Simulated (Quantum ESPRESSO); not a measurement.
## Quantum ESPRESSO run on the (110) slab of Ag (cut from a hypothetical body-centred cubic parent, space group no. 229, not from silver's stable fcc phase; 3 atoms in the cell): self-consistent single point

Method: LDA (PZ), GBRV 1.5 ultrasoft (LDA) pseudopotentials (plane waves; Quantum ESPRESSO).

The input file:

```fortran
&CONTROL
  calculation = 'scf',
  prefix = 'scf',
  outdir = './work',
  pseudo_dir = './',
  tprnfor = .true.,
  tstress = .true.,
/
&SYSTEM
  ibrav = 0,
  nat = 3,
  ntyp = 1,
  ecutwfc = 40,
  ecutrho = 320,
  occupations = 'smearing',
  smearing = 'fd',
  degauss = 0.0073499,
/
&ELECTRONS
  conv_thr = 1.0d-10,
  mixing_beta = 0.5,
  mixing_mode = 'local-TF',
/
ATOMIC_SPECIES
Ag   107.8682  ag_lda_v1.4.uspp.F.UPF
CELL_PARAMETERS {angstrom}
   2.88201629    -0.00000006     0.00000000
  -3.84268913     2.71719081     0.00000000
   0.00000000     0.00000000    18.70629800
ATOMIC_POSITIONS {crystal}
Ag    0.00000000    0.00000000    0.37420600
Ag    1.00000000    0.50000000    0.50000300
Ag    0.00000000    0.00000000    0.62579400
K_POINTS {automatic}
9 9 1  0 0 0
```

Output (repeated stretches shortened):

```
     Message from routine setup:
     using ibrav=0 with symmetry is DISCOURAGED, use correct ibrav instead
     G-vector sticks info
     --------------------
     sticks:   dense  smooth     PW     G-vecs:    dense   smooth      PW
     Sum         709     345    129                95613    33655    7623

     bravais-lattice index     =            0
     lattice parameter (alat)  =       5.4462  a.u.
     unit-cell volume          =     988.5554 (a.u.)^3
     number of atoms/cell      =            3
     number of atomic types    =            1
     number of electrons       =        57.00
     number of Kohn-Sham states=           35
     kinetic-energy cutoff     =      40.0000  Ry
     charge density cutoff     =     320.0000  Ry
     scf convergence threshold =      1.0E-10
     mixing beta               =       0.5000
     number of iterations used =            8  local-TF  mixing
     Exchange-correlation=  SLA  PZ   NOGX NOGC
                           (   1   1   0   0   0   0   0)

     crystal axes: (cart. coord. in units of alat)
               a(1) = (   1.000000  -0.000000   0.000000 )
               a(2) = (  -1.333334   0.942809   0.000000 )
               a(3) = (   0.000000   0.000000   6.490698 )

     reciprocal axes: (cart. coord. in units 2 pi/alat)
               b(1) = (  1.000000  1.414214 -0.000000 )
               b(2) = (  0.000000  1.060660 -0.000000 )
               b(3) = ( -0.000000 -0.000000  0.154067 )

     ./ag_lda_v1.4.uspp.F.UPF
     Pseudo is Ultrasoft + core correction, Zval = 19.0
     Using radial grid of  887 points,  6 beta functions with:
     Q(r) pseudized with  6 coefficients,  rinner =    1.300   1.300   1.300
                                                       1.300   1.300

     atomic species   valence    mass     pseudopotential
     Ag               19.00   107.86820     Ag( 1.00)

      4 Sym. Ops., with inversion, found

   Cartesian axes

     site n.     atom                  positions (alat units)
         1        Ag     tau(   1) = (   0.0000000   0.0000000   2.4288582  )
         2        Ag     tau(   2) = (   0.3333332   0.4714045   3.2453686  )
         3        Ag     tau(   3) = (   0.0000000   0.0000000   4.0618400  )

     number of k points=    41  Fermi-Dirac smearing, width (Ry)=  0.0073
                       cart. coord. in units 2pi/alat
        k(    1) = (   0.0000000   0.0000000   0.0000000), wk =   0.0246914
        k(    2) = (   0.0000000   0.1178511   0.0000000), wk =   0.0493827
        k(    3) = (   0.0000000   0.2357023   0.0000000), wk =   0.0493827
   [... 38 lines left out ...]

     Dense  grid:    95613 G-vectors     FFT dimensions: (  32,  54, 216)

     Smooth grid:    33655 G-vectors     FFT dimensions: (  24,  36, 144)

     Initial potential from superposition of free atoms

     starting charge      55.4999, renormalised to      57.0000

     negative rho (up, down):  5.398E-04 0.000E+00

     Self-consistent Calculation

     iteration #  1     ecut=    40.00 Ry     beta= 0.50
     Davidson diagonalization with overlap
     ethr =  1.00E-02,  avg # of iterations =  5.6

     negative rho (up, down):  4.178E-02 0.000E+00

     total energy              =    -886.67744457 Ry
     estimated scf accuracy    <       5.10020129 Ry

     iteration #  2     ecut=    40.00 Ry     beta= 0.50
     Davidson diagonalization with overlap
     ethr =  8.95E-03,  avg # of iterations =  1.9

     negative rho (up, down):  5.119E-02 0.000E+00

     total energy              =    -886.95424442 Ry
     estimated scf accuracy    <       0.41129162 Ry

     iteration #  3     ecut=    40.00 Ry     beta= 0.50
     Davidson diagonalization with overlap
     ethr =  7.22E-04,  avg # of iterations =  2.4

     negative rho (up, down):  5.110E-02 0.000E+00

     total energy              =    -887.01655740 Ry
     estimated scf accuracy    <       0.02131197 Ry

   [... 16 blocks of this kind left out ...]

     iteration # 20     ecut=    40.00 Ry     beta= 0.50
     Davidson diagonalization with overlap
     ethr =  1.66E-12,  avg # of iterations =  2.0

     negative rho (up, down):  4.667E-04 0.000E+00

     total energy              =    -887.00835318 Ry
     estimated scf accuracy    <          4.7E-10 Ry

     iteration # 21     ecut=    40.00 Ry     beta= 0.50
     Davidson diagonalization with overlap
     ethr =  8.31E-13,  avg # of iterations =  2.0

     negative rho (up, down):  4.663E-04 0.000E+00

     End of self-consistent calculation

          k = 0.0000 0.0000 0.0000 (  4269 PWs)   bands (ev):

   -88.7764 -88.6066 -88.5886 -52.3356 -52.2832 -52.2646 -52.1331 -52.1195
   -52.1131 -52.1112 -52.1014 -52.0932  -3.9399  -2.9446  -2.8399  -2.3682
    -2.0343  -1.8485  -1.7027  -1.4516  -0.9761  -0.7250  -0.6434  -0.6190
    -0.5907  -0.5670  -0.4027  -0.3803   0.0619   1.6024   3.4504   6.9669
     7.7918   8.1834  10.5986

          k = 0.0000 0.1179 0.0000 (  4255 PWs)   bands (ev):

   -88.7756 -88.6058 -88.5878 -52.3340 -52.2897 -52.2695 -52.1320 -52.1269
   -52.1149 -52.1125 -52.1085 -52.0966  -3.6696  -2.7801  -2.6235  -2.3075
    -1.9674  -1.8317  -1.6442  -1.6255  -1.0112  -0.7869  -0.6925  -0.6877
    -0.5618  -0.5372  -0.4306  -0.4174   0.0509   1.9346   3.9722   7.1965
     8.0555   8.3944  10.8443

   [... 39 blocks of this kind left out ...]

     the Fermi energy is     2.7200 ev

!    total energy              =    -887.00835327 Ry
     estimated scf accuracy    <          6.0E-11 Ry
     smearing contrib. (-TS)   =      -0.00229648 Ry
     internal energy E=F+TS    =    -887.00605679 Ry

     The total energy is F=E-TS. E is the sum of the following terms:
     one-electron contribution =   -3910.27369186 Ry
     hartree contribution      =    1954.24508582 Ry
     xc contribution           =     -85.59098979 Ry
     ewald contribution        =    1154.61353903 Ry

     convergence has been achieved in  21 iterations

     negative rho (up, down):  4.663E-04 0.000E+00

     Forces acting on atoms (cartesian axes, Ry/au):

     atom    1 type  1   force =     0.00000000    0.00000000    0.02558378
     atom    2 type  1   force =     0.00000000    0.00000000    0.00000000
     atom    3 type  1   force =     0.00000000    0.00000000   -0.02558378

     Total force =     0.036181     Total SCF correction =     0.000046

     negative rho (up, down):  4.663E-04 0.000E+00
          total   stress  (Ry/bohr**3)                   (kbar)     P=      -54.44
  -0.00041588  -0.00000449   0.00000000          -61.18       -0.66        0.00
  -0.00000449  -0.00041905   0.00000000           -0.66      -61.64        0.00
   0.00000000   0.00000000  -0.00027527            0.00        0.00      -40.49

   JOB DONE.
```

The run converged in 21 iterations.

The starting cell comes from a database of computed structures (which also holds hypothetical and non-ambient phases and stackings), without a prior relaxation at this level. The slab is cut from that crystal, and its faces are unrelaxed. Its lattice was rescaled by up to half a per cent.

Cost on one core of a shared machine: roughly 2 min.
